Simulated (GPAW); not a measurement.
**Input and output of a self-consistent single point for Li2Se (I4mm, 3 atoms in the cell) (GPAW)**

Method: LDA (Perdew-Wang 92), GPAW PAW datasets LDA (gpaw-data 1.0.1) (plane waves; GPAW).

This input was run:

```python
from ase import Atoms
from ase.units import GPa
from gpaw import GPAW

atoms = Atoms(['Li', 'Li', 'Se'],
              cell=[[0.000000, 2.985000, 2.985000],
                    [2.985000, 0.000000, 2.985000],
                    [2.985000, 2.985000, 0.000000]],
              positions=[[1.492500, 1.492500, 1.492500],
                         [4.477500, 4.477500, 4.477500],
                         [0.000000, 0.000000, 0.049999]],
              pbc=True)

calc = GPAW(mode={'name': 'pw', 'ecut': 550},
            xc='LDA',
            kpts={'size': (6, 6, 6), 'gamma': True},
            occupations={'name': 'fermi-dirac', 'width': 0.01},
            nbands=-6,
            convergence={'density': 1e-05, 'energy': 1e-05, 'bands': -4},
            symmetry={'symmorphic': False, 'tolerance': 0.0005},
            maxiter=120)

atoms.calc = calc

energy = atoms.get_potential_energy()
print('Energy (eV):', round(energy, 6))
forces = atoms.get_forces()
print('Forces (eV/Ang):')
print(forces.round(5))
stress = atoms.get_stress()
print('Stress (GPa, Voigt):', (stress / GPa).round(4))
```

Output (repeated stretches shortened):

```
Input parameters:
  convergence: {bands: -4,
                density: 1e-05,
                energy: 1e-05}
  kpts: {gamma: True,
         size: (6, 6, 6)}
  maxiter: 120
  mode: {ecut: 550,
         name: pw}
  nbands: -6
  occupations: {name: fermi-dirac,
                width: 0.01}
  symmetry: {symmorphic: False,
             tolerance: 0.0005}

species:
  Li:
    name: Lithium
    Z: 3.0
    valence: 1
    core: 2
    charge: 0.0
    file: Li.LDA.gz

    # Using partial waves for Li as LCAO basis

  Se:
    name: Selenium
    Z: 34.0
    valence: 6
    core: 28
    charge: 0.0
    file: Se.LDA.gz

    # Using partial waves for Se as LCAO basis

Reference energy: -66416.391232  # eV

Spin-paired calculation

Convergence criteria:
 Maximum [total energy] change in last 3 cyles: 1e-05 eV / valence electron
 Maximum integral of absolute [dens]ity change: 1e-05 electrons / valence electron
 Maximum integral of absolute [eigenst]ate change: 4e-08 eV^2 / valence electron
 Maximum number of scf [iter]ations: 120

Symmetries present (total): 8
Symmetries with fractional translations: 0
216 k-points: 6 x 6 x 6 Monkhorst-Pack grid + [1/12,1/12,1/12]
30 k-points in the irreducible part of the Brillouin zone
       k-points in crystal coordinates                weights
   0:     0.00000000    0.00000000    0.00000000          1/216
   1:     0.16666667    0.00000000    0.16666667          4/216
   2:     0.16666667    0.16666667    0.00000000          2/216
   [... 7 lines left out ...]
          ...
  29:     0.50000000    0.50000000    0.50000000          4/216

Wave functions: Plane wave expansion
  Cutoff energy: 550.000 eV
  Number of coefficients (min, max): 1471, 1588
  Pulay-stress correction: 0.000000 eV/Ang^3 (de/decut=0.000000)

Occupation numbers: Fermi-Dirac:
  width: 0.0100  # eV

Eigensolver

Densities:
  Coarse grid: 24*24*24 grid
  Fine grid: 48*48*48 grid
  Total Charge: 0.000000

Density mixing:
  Method: separate
  Backend: pulay
  Linear mixing parameter: 0.05
  old densities: 5
  Damping of long wavelength oscillations: 50

Hamiltonian:
  XC and Coulomb potentials evaluated on a 48*48*48 grid
  External potential:
    NoExternalPotential

Number of atoms: 3
Number of atomic orbitals: 12
Number of bands in calculation: 10
Number of valence electrons: 8
Bands to converge: 6

Density initialized from atomic densities
  10 bands from LCAO basis set

Atomic positions and initial magnetic moments

Positions:
   0 Li     1.492500    1.492500    1.492500    ( 0.0000,  0.0000,  0.0000)
   1 Li     4.477500    4.477500    4.477500    ( 0.0000,  0.0000,  0.0000)
   2 Se     0.000000    0.000000    0.049999    ( 0.0000,  0.0000,  0.0000)

Unit cell:
           periodic     x           y           z      points  spacing
  1. axis:    yes    0.000000    2.985000    2.985000    24     0.1436
  2. axis:    yes    2.985000    0.000000    2.985000    24     0.1436
  3. axis:    yes    2.985000    2.985000    0.000000    24     0.1436

  Lengths:   4.221427   4.221427   4.221427
  Angles:   60.000000  60.000000  60.000000

Effective grid spacing dv^(1/3) = 0.1567

     iter     time        total  log10-change:
                         energy   eigst   dens
iter:   1 --:--:--   -12.137537   +0.26
iter:   2 --:--:--   -12.131400   -1.49  -1.00
iter:   3 --:--:--   -12.086751   -2.18  -1.02
iter:   4 --:--:--   -12.085890   -3.06  -1.50
iter:   5 --:--:--   -12.081740   -3.00  -1.63
iter:   6 --:--:--   -12.081755   -3.98  -2.83
iter:   7 --:--:--   -12.081799c  -4.48  -2.82
iter:   8 --:--:--   -12.081791c  -4.59  -2.70
iter:   9 --:--:--   -12.081789c  -5.31  -3.19
iter:  10 --:--:--   -12.081784c  -5.62  -3.23
iter:  11 --:--:--   -12.081784c  -6.09  -3.86
iter:  12 --:--:--   -12.081784c  -6.42  -4.00
iter:  13 --:--:--   -12.081784c  -7.05  -4.08
iter:  14 --:--:--   -12.081784c  -7.18  -4.16
iter:  15 --:--:--   -12.081784c  -7.55c -4.07
iter:  16 --:--:--   -12.081784c  -8.13c -3.98
iter:  17 --:--:--   -12.081784c  -8.04c -3.96
iter:  18 --:--:--   -12.081784c  -8.93c -4.24
iter:  19 --:--:--   -12.081784c  -9.42c -4.23
iter:  20 --:--:--   -12.081784c  -9.03c -4.26
iter:  21 --:--:--   -12.081784c  -9.98c -4.64
iter:  22 --:--:--   -12.081784c  -8.97c -4.67
iter:  23 --:--:--   -12.081784c -10.77c -5.33c

Converged after 23 iterations.

Dipole moment: (0.000000, 0.000000, -1.843371) |e|*Ang

Energy contributions relative to reference atoms: (reference = -66416.391232)

Kinetic:        +16.108784
Potential:      -15.653551
External:        +0.000000
XC:             -12.518165
Entropy (-ST):   -0.000000
Local:           -0.018852
SIC:             +0.000000
--------------------------
Free energy:    -12.081784
Extrapolated:   -12.081784

Showing only first 2 kpts
 Kpt  Band  Eigenvalues  Occupancy
  0     2      1.57726    2.00000
  0     3      1.58421    2.00000
  0     4      4.83629    0.00000
  0     5      7.06470    0.00000

  1     2      1.09539    2.00000
  1     3      1.10256    2.00000
  1     4      5.75192    0.00000
  1     5      7.21515    0.00000

Fermi level: 2.74994

Gap: 2.788 eV
Transition (v -> c):
  (s=0, k=0, n=3, [0.00, 0.00, 0.00]) -> (s=0, k=17, n=4, [0.50, 0.00, 0.50])
Direct/indirect transitions are different
Direct gap: 3.252 eV
Transition at: (s=0, k=0, n=3, [0.00, 0.00, 0.00])
Energy (eV): -12.081784

Forces in eV/Ang:
  0 Li    0.00000    0.00000    0.08228
  1 Li    0.00000    0.00000    0.08228
  2 Se    0.00000    0.00000   -0.16424

Stress tensor:
     0.009607     0.000000     0.000000
     0.000000     0.009607     0.000000
     0.000000     0.000000     0.009812
Stress (GPa, Voigt): [1.5392 1.5392 1.572  0.     0.     0.    ]
```

The run converged in 23 iterations. GPAW prints stress with tension positive.

The starting cell has typed, rounded lattice constants, without a prior relaxation at this level. Its lattice was rescaled by up to half a per cent. One atom was moved a little off its site on purpose.
